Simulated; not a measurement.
Consider this model of molten Al$_{30}$O$_{33}$N$_{8}$. The frame is taken from the liquid, at a set temperature of 3200 K (mean kinetic temperature of the stretch 3134 K), run with the CHGNet potential and a short-range wall. O and N atoms were pushed apart under 1.9 Å during the dynamics, to hinder bonds among them. The volume is set by the preparation, not predicted. It is a model cell: composition and starting density were chosen by hand, and all elements were melted together. Levels lie close to the Fermi energy in this frame, and no moments were tried. The stretch lasted under a few ps.

```
CELL_PARAMETERS angstrom
      9.29103     0.00000     0.00000
      0.00000     9.29103     0.00000
      0.00000     0.00000     9.29103
ATOMIC_POSITIONS crystal
  Al 0.68847 0.93381 0.26586
  Al 0.54524 0.69685 0.73225
  Al 0.14384 0.35832 0.58043
  Al 0.50828 0.31827 0.89491
  Al 0.69102 0.00539 0.93968
  Al 0.31121 0.51772 0.04451
  Al 0.56679 0.97457 0.54371
  Al 0.05368 0.45062 0.91453
  Al 0.87940 0.39360 0.35224
  Al 0.16184 0.85087 0.70274
  Al 0.68260 0.65799 0.39547
  Al 0.33008 0.16125 0.66756
  Al 0.65897 0.57232 0.95595
  Al 0.07845 0.68508 0.23453
  Al 0.95285 0.03095 0.51498
  Al 0.05186 0.64995 0.55016
  Al 0.22894 0.17408 0.01020
  Al 0.33417 0.52330 0.71069
  Al 0.42259 0.89292 0.99777
  Al 0.79293 0.27382 0.01691
  Al 0.68571 0.20852 0.46639
  Al 0.25476 0.00665 0.42591
  Al 0.87805 0.20940 0.76162
  Al 0.42841 0.75520 0.28412
  Al 0.99106 0.00867 0.21051
  Al 0.99566 0.92093 0.97260
  Al 0.72936 0.49140 0.65850
  Al 0.45161 0.13063 0.29268
  Al 0.58126 0.44134 0.26130
  Al 0.82671 0.84550 0.71663
  O  0.62091 0.15095 0.29958
  O  0.32763 0.33381 0.11298
  O  0.08425 0.97989 0.39631
  O  0.05756 0.79933 0.11561
  O  0.13566 0.50884 0.08119
  O  0.14545 0.04882 0.10588
  O  0.58963 0.95577 0.09861
  O  0.05719 0.18472 0.68492
  O  0.82222 0.49493 0.88292
  O  0.12192 0.53492 0.70422
  O  0.60923 0.90104 0.72616
  O  0.35589 0.74317 0.69769
  O  0.60571 0.76974 0.25848
  O  0.53326 0.17521 0.56875
  O  0.36664 0.18389 0.87910
  O  0.83147 0.88175 0.88653
  O  0.80640 0.36604 0.19375
  O  0.84766 0.34435 0.64560
  O  0.27351 0.98692 0.62785
  O  0.88898 0.18005 0.41309
  O  0.72157 0.41920 0.45846
  O  0.66661 0.18646 0.90743
  O  0.89357 0.63779 0.32718
  O  0.56436 0.71257 0.91683
  O  0.25280 0.19853 0.45806
  O  0.20523 0.74443 0.34264
  O  0.16031 0.89436 0.86841
  O  0.74071 0.93722 0.42622
  O  0.27248 0.45071 0.86799
  O  0.33973 0.37565 0.58876
  O  0.37421 0.69532 0.11500
  O  0.07481 0.48294 0.44986
  O  0.81864 0.08942 0.64846
  N  0.59307 0.38036 0.05134
  N  0.00921 0.26002 0.95796
  N  0.84839 0.03460 0.08900
  N  0.73884 0.65594 0.59265
  N  0.50059 0.55671 0.37521
  N  0.43832 0.93061 0.41796
  N  0.00000 0.83596 0.61088
  N  0.55650 0.50203 0.74160
```

The numbers are results of PBE, scalar-relativistic without spin-orbit coupling (plane waves to 420 eV, PAW), not measurements. Sampling: the zone centre alone; Fermi-Dirac width 0.1 eV; no spin polarisation. One k-point is coarse where levels lie close to the Fermi energy, as here: forces can move by some tenths of an eV/Å on a denser mesh.

### Question
What static pressure (without the ions' kinetic part) does the frame have on this sampling and cutoff?

### Answer
5.61 GPa

### Question
What forces act on the atoms?

### Answer

```csv
atom,Fx,Fy,Fz
Al1,-0.70,2.25,-6.92
Al2,0.11,2.57,-2.14
Al3,-0.80,-1.24,-1.21
Al4,-0.85,0.48,-1.30
Al5,1.25,-1.79,1.61
Al6,1.30,-0.13,1.16
Al7,2.01,0.02,3.10
Al8,-0.17,0.45,-0.20
Al9,3.54,1.05,2.71
Al10,5.08,0.65,-1.76
Al11,2.41,-0.65,1.55
Al12,0.15,1.85,-1.51
Al13,1.79,-5.63,0.41
Al14,-1.98,-6.40,2.29
Al15,-0.99,1.00,1.93
Al16,-1.48,-1.53,-2.36
Al17,-1.03,4.07,0.18
Al18,1.01,1.14,-1.21
Al19,0.02,-3.20,0.81
Al20,2.19,2.31,4.48
Al21,4.36,2.22,1.50
Al22,1.36,-0.53,2.92
Al23,4.11,2.17,1.19
Al24,-4.35,-2.11,3.42
Al25,2.45,0.40,2.64
Al26,2.53,-0.81,1.29
Al27,1.12,-5.02,1.05
Al28,-5.48,-0.12,0.23
Al29,1.96,-3.54,-3.80
Al30,-1.94,-1.79,-6.66
O31,3.26,1.18,-0.78
O32,0.07,-2.85,0.82
O33,-4.00,-0.05,-3.85
O34,-3.44,5.70,-4.71
O35,-4.20,2.54,1.39
O36,0.25,-0.46,1.20
O37,-3.28,0.75,-3.20
O38,3.34,0.96,-1.66
O39,0.94,0.70,0.89
O40,-1.63,1.15,-0.75
O41,0.22,0.18,-0.75
O42,-0.60,-3.19,0.15
O43,3.78,-1.15,-0.24
O44,-0.47,-2.29,1.02
O45,0.46,-1.25,-2.90
O46,0.40,-0.65,1.57
O47,-0.43,-0.20,-2.07
O48,-0.70,2.26,0.97
O49,0.09,0.47,-0.14
O50,-0.63,1.92,-1.83
O51,-1.85,-1.82,-2.40
O52,0.41,-0.49,-2.96
O53,-0.38,-0.17,-0.06
O54,-1.48,4.34,1.39
O55,0.72,-1.87,-1.89
O56,3.02,-0.01,2.93
O57,-1.23,1.15,4.72
O58,1.73,0.38,6.77
O59,1.72,-0.23,2.30
O60,-1.43,0.26,2.85
O61,-0.43,0.56,-2.26
O62,-1.55,-1.62,-0.71
O63,-2.36,-5.89,-0.90
N64,0.16,4.50,2.20
N65,-1.73,-0.02,-1.51
N66,-0.70,0.47,0.87
N67,0.06,7.41,0.07
N68,-1.05,2.85,0.38
N69,-1.91,0.11,-5.19
N70,-1.71,-0.89,0.12
N71,-2.44,-2.87,2.75
```
(forces in eV/Å)
